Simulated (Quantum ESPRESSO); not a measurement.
## Equation of state of AlB2-type MgB2 (space group 191): energy against volume (Quantum ESPRESSO, PBE)

```xyz
3
Lattice="3.0351 0.0000 0.0000 -1.5175 2.6284 0.0000 0.0000 0.0000 3.4574" Properties=species:S:1:pos:R:3 pbc="T T T"
Mg     0.0000     0.0000     0.0000
B      1.5175     0.8761     1.7287
B      0.0000     1.7523     1.7287
```

Method: PBE, GBRV 1.5 ultrasoft (PBE) pseudopotentials (plane waves; Quantum ESPRESSO 7.5). Settings: ecutwfc = 52 Ry; ecutrho = 260 Ry; occupations = smearing; smearing = fd; degauss = 0.0036749 Ry; potentials = {Mg: mg_pbe_v1.4.uspp.F.UPF, B: b_pbe_v1.4.uspp.F.UPF}; K_POINTS = automatic 22 22 17 0 0 0; conv_thr = 1e-10 Ry. The cell above is the first row's. The rows scale it uniformly. In all rows fractional positions and the k mesh are held. E is the free energy at the stated smearing, counted from the lowest row.

```
V (Å^3/atom)  E (meV/atom)
------------  ------------
9.194                    ?
9.394                 2.09
9.594                 0.00
9.793                 1.90
9.993                 7.38
10.193               16.12
10.393               27.84
10.593               42.27
10.793               59.15
```

### Question
Fit E against V with the third-order Birch-Murnaghan form, a cubic in V^(-2/3), and predict the withheld value at V = 9.194.

### Answer
With u = V^(-2/3) - 0.214, the rows have u = 0.010612, 0.007479, 0.004469, 0.001544, -0.001285, -0.004023, -0.006674, -0.009243. Least squares gives E = 11.725 - 3148.05·u + 212894·u² - 174550·u³. Residuals (row less fit): 0.006, -0.016, 0.007, 0.009, -0.002, -0.007, 0.000, 0.002; standard error 0.011 (degrees of freedom: 4). Its minimum lies at u = 0.007462, so V0 = (0.221462)^(-3/2) = 9.595. There d²E/du² = 418000 and d³E/du³ = -1047000, so B0 = (4/9) × 9.595^(-7/3) × 418000 × 0.160218 = 152 GPa (the last factor turns the table's units into GPa), and B0' = 4 + (2/3) × 0.221462 × (-1047000)/418000 = 3.6. The program's pressures in the fitted runs (not shown) pass through zero at V = 9.59, 0.07 % from this V0. At the withheld row, u = 0.013858, so E = 11.725 - 3148.05 × 0.013858 + 212894 × 0.013858² - 174550 × 0.013858³ = 8.520 meV/atom. The calculation gives 8.56 meV/atom, 0.040 meV/atom above the prediction (0.1 % of the range of E in the table). The row lies outside the fitted rows, so this is an extrapolation. From the scatter of the fitted rows alone, a prediction at this place has a standard error of 0.032 meV/atom, so the miss is 1.2 times that.

Carrying the step between the two nearest rows on in a straight line would have given 4.18, off by 4.38; series whose last step already gives the withheld value aren't shown. The scan was laid around a cell of about the measured size, scaled by a guess for this functional; axis ratios and inner coordinates come from that cell. The runs keep the symmetry of the cell, so they don't test it for distortions. The shape of the cell and the inner coordinates aren't relaxed, so V0 and B0 belong to this uniform scaling; a relaxed crystal lies no higher in energy and is usually softer. Cutoffs and mesh are single choices, not tested for convergence of this quantity. Series with a scatter that would blur these digits, or in which a gap closes, are not shown. Nor are scans whose minimum lies at an end fitted in this form.
